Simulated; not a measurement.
# Effect of uniaxial strain ε_zz = −1.80 % on MoS2

The parent structure is MoS2 (space group P6_3/mmc, No. 194; a = 3.1090 Å, c = 11.7090 Å; layered, stacked along the Cartesian z axis). Axes: x lies along a and z along c of the hexagonal cell.

It is then changed as follows: uniaxial strain ε_zz = −1.80 %, all other strain components held at zero; the atoms relax in the strained cell.

Level of theory: PBEsol-D3(BJ), scalar-relativistic without spin-orbit coupling. Γ-centred 12×12×3 mesh, Fermi–Dirac width 0.05 eV.

```json
[
 {"quantity": "volume per atom", "base": "16.34 Å³", "changed": "16.04 Å³", "shift": "-0.294 Å³"},
 {"quantity": "space group", "base": "P6_3/mmc (No. 194)", "changed": "P6_3/mmc (No. 194)", "shift": "–"},
 {"quantity": "shortest interatomic distance", "base": "2.380 Å", "changed": "2.377 Å", "shift": "-0.003 Å"},
 {"quantity": "energy relative to the base (free energy F)", "base": "0 meV/atom", "changed": "+1.8 meV/atom", "shift": "+1.8 meV/atom"},
 {"quantity": "pressure (mean of the normal stresses, compression positive)", "base": "0.00 GPa", "changed": "0.93 GPa", "shift": "+0.93 GPa"},
 {"quantity": "band gap", "base": "0.52 eV", "changed": "0.40 eV", "shift": "-0.12 eV"},
 {"quantity": "gap character", "base": "indirect, Γ → K–Γ (44 % along)", "changed": "indirect, Γ → K–Γ (44 % along)", "shift": "–"},
 {"quantity": "width of the top valence band", "base": "1.88 eV", "changed": "1.97 eV", "shift": "+0.09 eV"},
 {"quantity": "hole mass", "base": "1.1 mₑ along c, 0.50 mₑ across (at Γ)", "changed": "1.4 mₑ along z, 0.41 mₑ across (at Γ)", "shift": "–"},
 {"quantity": "valence-band top at Γ (three highest levels, from the VBM)", "base": "0.00, -0.96, -1.60 eV", "changed": "0.00, -0.85, -1.69 eV", "shift": "–"},
 {"quantity": "largest internal atomic displacement", "base": "–", "changed": "0.024 Å", "shift": "–"},
 {"quantity": "stress (xx, yy, zz, yz, xz, xy; compression positive)", "base": "–", "changed": "(0.36, 0.36, 2.07, 0.00, 0.00, 0.00) GPa", "shift": "–"}
]
```

Cost of the whole job for the changed cell (relaxation, final SCF and bands): very roughly 16 core-seconds.

Masses are band curvatures over ±0.01 Å⁻¹ around the edge. No phonon test of stability was made.
